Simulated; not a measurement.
**Defect calculation: Ge on the Si site (broken-bond start) in metastable alpha cristobalite**

These are PBE, PAW (plane waves to 420 eV) values and carry that method's errors. A supercell of 96 sites (2×2×2 repeats of a cell of 12 atoms) was used; the energies come from a 2×2×2 shifted sampling of its zone. Sites at the start: the Si site; started 0.95 Å off site, one bond broken. Finite-size correction: monopole term and site-potential alignment. Dielectric constants: PBE linear response of the host. Host gap at this level: 5.51 eV. These values are not converged in cell size to better than tenths of an eV. PBE underestimates the host's gap, which shifts levels and can delocalise carriers. Spin–orbit coupling is left out. Each state is the lowest found from its start.

Charges with a result: 0, −1. Others weren't obtained, and one of them could lie lower, also by skipping a charge.

| charge | moment (μB) | largest move off a lattice site (Å) | image correction with alignment (eV) |
|---|---|---|---|
| 0 | not spin-polarised | 0.23 | 0.00 |
| −1 | 1.0 | 0.73 | 0.34 |

No other site or start that was run ended lower by more than 0.1 eV.

Transition levels above the valence-band maximum: ε(0/−1) = 5.30 eV. On the lower envelope of the bound states, inside the gap: (0/−1) at 5.30 eV.

Flagged in the runs: a host whose relaxation on this sampling wasn't shown to rest, a strain field that reaches the edge of the cell.
